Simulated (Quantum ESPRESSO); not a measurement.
Output of a Quantum ESPRESSO run (abridged):

```
     G-vector sticks info
     --------------------
     sticks:   dense  smooth     PW     G-vecs:    dense   smooth      PW
     Sum         949     481    145                21879     7809    1365

     bravais-lattice index     =            0
     lattice parameter (alat)  =       5.4424  a.u.
     unit-cell volume          =     161.2034 (a.u.)^3
     number of atoms/cell      =            2
     number of atomic types    =            2
     number of electrons       =        36.00
     number of Kohn-Sham states=           22
     kinetic-energy cutoff     =      50.0000  Ry
     charge density cutoff     =     400.0000  Ry
     scf convergence threshold =      1.0E-10
     mixing beta               =       0.7000
     number of iterations used =            8  plain     mixing
     Exchange-correlation= SLA  PW   PBE  PBE
                           (   1   4   3   4   0   0   0)

     crystal axes: (cart. coord. in units of alat)
               a(1) = (   1.000000   0.000000   0.000000 )
               a(2) = (   0.000000   1.000000   0.000000 )
               a(3) = (   0.000000   0.000000   1.000000 )

     reciprocal axes: (cart. coord. in units 2 pi/alat)
               b(1) = (  1.000000  0.000000  0.000000 )
               b(2) = (  0.000000  1.000000  0.000000 )
               b(3) = (  0.000000  0.000000  1.000000 )

     ./ga_pbe_v1.4.uspp.F.UPF
     Pseudo is Ultrasoft + core correction, Zval = 19.0
     Using radial grid of  871 points,  6 beta functions with:
     Q(r) pseudized with  8 coefficients,  rinner =    1.250   1.250   1.250
                                                       1.250   1.250

     ./co_pbe_v1.2.uspp.F.UPF
     Pseudo is Ultrasoft + core correction, Zval = 17.0
     Using radial grid of  863 points,  6 beta functions with:
     Q(r) pseudized with  8 coefficients,  rinner =    1.200   1.200   1.200
                                                       1.200   1.200

     atomic species   valence    mass     pseudopotential
     Ga               19.00    69.72300     Ga( 1.00)
     Co               17.00    58.93320     Co( 1.00)

     No symmetry found

   Cartesian axes

     site n.     atom                  positions (alat units)
         1        Ga     tau(   1) = (   0.4990940   0.5090060   0.4866190  )
         2        Co     tau(   2) = (   0.0009060  -0.0090060   0.0133810  )

   Crystallographic axes

     site n.     atom                  positions (cryst. coord.)
         1        Ga     tau(   1) = (  0.4990940  0.5090060  0.4866190  )
         2        Co     tau(   2) = (  0.0009060 -0.0090060  0.0133810  )

     number of k points=   365  Gaussian smearing, width (Ry)=  0.0073
                       cart. coord. in units 2pi/alat
        k(    1) = (   0.0555556   0.0555556   0.0555556), wk =   0.0054870
        k(    2) = (   0.0555556   0.0555556   0.1666667), wk =   0.0054870
        k(    3) = (   0.0555556   0.0555556   0.2777778), wk =   0.0054870
   [... 362 lines left out ...]

     Dense  grid:    21879 G-vectors     FFT dimensions: (  36,  36,  36)

     Smooth grid:     7809 G-vectors     FFT dimensions: (  25,  25,  25)

     Initial potential from superposition of free atoms

     starting charge      34.0000, renormalised to      36.0000

     Self-consistent Calculation

     iteration #  1     ecut=    50.00 Ry     beta= 0.70
     Davidson diagonalization with overlap

---- Real-time Memory Report at c_bands before calling an iterative solver
           170 MiB given to the printing process from OS
           139 MiB allocation reported by mallinfo(arena+hblkhd)
------------------
     ethr =  1.00E-02,  avg # of iterations =  2.7

     total energy              =    -705.35895484 Ry
     estimated scf accuracy    <      14.31256865 Ry

     iteration #  2     ecut=    50.00 Ry     beta= 0.70
     Davidson diagonalization with overlap

---- Real-time Memory Report at c_bands before calling an iterative solver
           235 MiB given to the printing process from OS
           145 MiB allocation reported by mallinfo(arena+hblkhd)
------------------
     ethr =  1.00E-02,  avg # of iterations =  3.0

     total energy              =    -710.21956244 Ry
     estimated scf accuracy    <      27.80015991 Ry

     iteration #  3     ecut=    50.00 Ry     beta= 0.70
     Davidson diagonalization with overlap

---- Real-time Memory Report at c_bands before calling an iterative solver
           235 MiB given to the printing process from OS
           146 MiB allocation reported by mallinfo(arena+hblkhd)
------------------
     ethr =  1.00E-02,  avg # of iterations =  3.0

     total energy              =    -713.19377890 Ry
     estimated scf accuracy    <       4.31281182 Ry

   [... 7 blocks of this kind left out ...]

     iteration # 11     ecut=    50.00 Ry     beta= 0.70
     Davidson diagonalization with overlap

---- Real-time Memory Report at c_bands before calling an iterative solver
           237 MiB given to the printing process from OS
           147 MiB allocation reported by mallinfo(arena+hblkhd)
------------------
     ethr =  1.08E-10,  avg # of iterations =  2.5

     total energy              =    -713.86593638 Ry
     estimated scf accuracy    <          4.2E-09 Ry

     iteration # 12     ecut=    50.00 Ry     beta= 0.70
     Davidson diagonalization with overlap

---- Real-time Memory Report at c_bands before calling an iterative solver
           237 MiB given to the printing process from OS
           147 MiB allocation reported by mallinfo(arena+hblkhd)
------------------
     ethr =  1.18E-11,  avg # of iterations =  1.5

     End of self-consistent calculation

          k = 0.0556 0.0556 0.0556 (   958 PWs)   bands (ev):

   -76.8010 -76.5659 -76.5646 -76.5644 -40.1142 -40.1137 -40.1098   2.7970
     2.7973   3.1248   3.1283   3.1315   5.9659  15.3340  15.3391  17.0244
    17.0899  17.0935  22.7282  22.7545  22.9002  29.4671

     occupation numbers
     1.0000   1.0000   1.0000   1.0000   1.0000   1.0000   1.0000   1.0000
     1.0000   1.0000   1.0000   1.0000   1.0000   1.0000   1.0000   1.0000
     1.0000   1.0000   0.0000   0.0000   0.0000   0.0000

          k = 0.0556 0.0556 0.1667 (   959 PWs)   bands (ev):

   -76.8009 -76.5662 -76.5646 -76.5642 -40.1201 -40.1131 -40.1115   2.8087
     2.8571   3.1039   3.1053   3.1329   6.4323  15.1848  15.3933  16.7658
    16.8186  17.0996  20.5231  23.4752  23.5437  29.6133

     occupation numbers
     1.0000   1.0000   1.0000   1.0000   1.0000   1.0000   1.0000   1.0000
     1.0000   1.0000   1.0000   1.0000   1.0000   1.0000   1.0000   1.0000
     1.0000   1.0000   0.0000   0.0000   0.0000   0.0000

   [... blocks of all other k-points left out ...]

     the Fermi energy is    17.9263 ev

!    total energy              =    -713.86593638 Ry
     estimated scf accuracy    <          7.1E-11 Ry
     smearing contrib. (-TS)   =      -0.00046893 Ry
     internal energy E=F+TS    =    -713.86546745 Ry

     The total energy is F=E-TS. E is the sum of the following terms:
     one-electron contribution =    -443.97472189 Ry
     hartree contribution      =     245.30811083 Ry
     xc contribution           =     -81.40560944 Ry
     ewald contribution        =    -433.79324695 Ry

     convergence has been achieved in  12 iterations

     Forces acting on atoms (cartesian axes, Ry/au):

     atom    1 type  1   force =     0.00130133   -0.01277202    0.01868679
     atom    2 type  2   force =    -0.00130133    0.01277202   -0.01868679

     Total force =     0.032063     Total SCF correction =     0.000009

          total   stress  (Ry/bohr**3)                   (kbar)     P=        3.71
   0.00003979  -0.00000342   0.00000501            5.85       -0.50        0.74
  -0.00000342   0.00002596  -0.00004920           -0.50        3.82       -7.24
   0.00000501  -0.00004920   0.00000981            0.74       -7.24        1.44

   JOB DONE.
```

Q: What input produced this log?

A: Other spellings and defaults could give the same log, and not every line can be read from it. The input that was run (DFT, PBE, plane waves, GBRV 1.5 ultrasoft (PBE) pseudopotentials):

```fortran
&control
 calculation = 'scf'
 outdir = './work'
 pseudo_dir = './'
 verbosity = 'high'
 tprnfor = .true.
 tstress = .true.
/
&system
 ibrav = 0
 nat = 2
 ntyp = 2
 ecutwfc = 50
 ecutrho = 400
 occupations = 'smearing'
 smearing = 'gaussian'
 degauss = 0.0073499
/
&electrons
 conv_thr = 1.0d-10
/
ATOMIC_SPECIES
Ga    69.7230  ga_pbe_v1.4.uspp.F.UPF
Co    58.9332  co_pbe_v1.2.uspp.F.UPF
ATOMIC_POSITIONS alat
Ga    0.4990940000    0.5090060000    0.4866190000
Co    0.0009060000   -0.0090060000    0.0133810000
K_POINTS automatic
9 9 9  1 1 1
CELL_PARAMETERS angstrom
   2.8800000000     0.0000000000     0.0000000000
   0.0000000000     2.8800000000     0.0000000000
   0.0000000000     0.0000000000     2.8800000000
```

The starting cell has typed, rounded lattice constants, without a prior relaxation at this level. Its atoms were displaced at random from the sites of space group no. 221. Spin polarisation is off.
